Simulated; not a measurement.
A bare Rh wire along [111], 19 atoms a period, off equilibrium:

```yaml
crystal:
  lattice:
    - [17.50000, 0.00000, 0.00000]
    - [0.00000, 16.50000, 0.00000]
    - [0.00000, 0.00000, 6.63375]
  atoms:
    - { symbol: Rh, position: [0.32130, 0.50000, 0.66667] }
    - { symbol: Rh, position: [0.36598, 0.41793, 0.00000] }
    - { symbol: Rh, position: [0.36598, 0.58207, 0.00000] }
    - { symbol: Rh, position: [0.41065, 0.33587, 0.33333] }
    - { symbol: Rh, position: [0.41065, 0.50000, 0.33333] }
    - { symbol: Rh, position: [0.41065, 0.66413, 0.33333] }
    - { symbol: Rh, position: [0.45533, 0.41793, 0.66667] }
    - { symbol: Rh, position: [0.45533, 0.58207, 0.66667] }
    - { symbol: Rh, position: [0.50000, 0.33587, 0.00000] }
    - { symbol: Rh, position: [0.50000, 0.50000, 0.00000] }
    - { symbol: Rh, position: [0.50000, 0.66413, 0.00000] }
    - { symbol: Rh, position: [0.54467, 0.41793, 0.33333] }
    - { symbol: Rh, position: [0.54467, 0.58207, 0.33333] }
    - { symbol: Rh, position: [0.58935, 0.33587, 0.66667] }
    - { symbol: Rh, position: [0.58935, 0.50000, 0.66667] }
    - { symbol: Rh, position: [0.58935, 0.66413, 0.66667] }
    - { symbol: Rh, position: [0.63402, 0.41793, 0.00000] }
    - { symbol: Rh, position: [0.63402, 0.58207, 0.00000] }
    - { symbol: Rh, position: [0.67870, 0.50000, 0.33333] }
```

The numbers are results of PBE (plane waves to 420 eV, PAW), not measurements. Mesh 1×1×10. No spin polarisation, so a magnetic state wasn't tested. One-dimensional cell, images about 11 Å apart. An idealised model, cut from the bulk lattice. Fermi–Dirac width 0.05 eV.

Question: What forces act on the atoms (eV/Å, in the order given)?

Answer: 
```
atom      Fx      Fy      Fz
----  ------  ------  ------
Rh1    1.871   0.000   0.707
Rh2    0.949   0.548   0.000
Rh3    0.949  -0.548   0.000
Rh4    0.936   1.621  -0.707
Rh5   -0.434   0.000   0.096
Rh6    0.936  -1.621  -0.707
Rh7   -0.217  -0.376  -0.096
Rh8   -0.217   0.376  -0.096
Rh9    0.000   1.096   0.000
Rh10   0.000   0.000   0.000
Rh11   0.000  -1.096   0.000
Rh12   0.217  -0.376   0.096
Rh13   0.217   0.376   0.096
Rh14  -0.936   1.621   0.707
Rh15   0.434   0.000  -0.096
Rh16  -0.936  -1.621   0.707
Rh17  -0.949   0.548   0.000
Rh18  -0.949  -0.548   0.000
Rh19  -1.871   0.000  -0.707
```
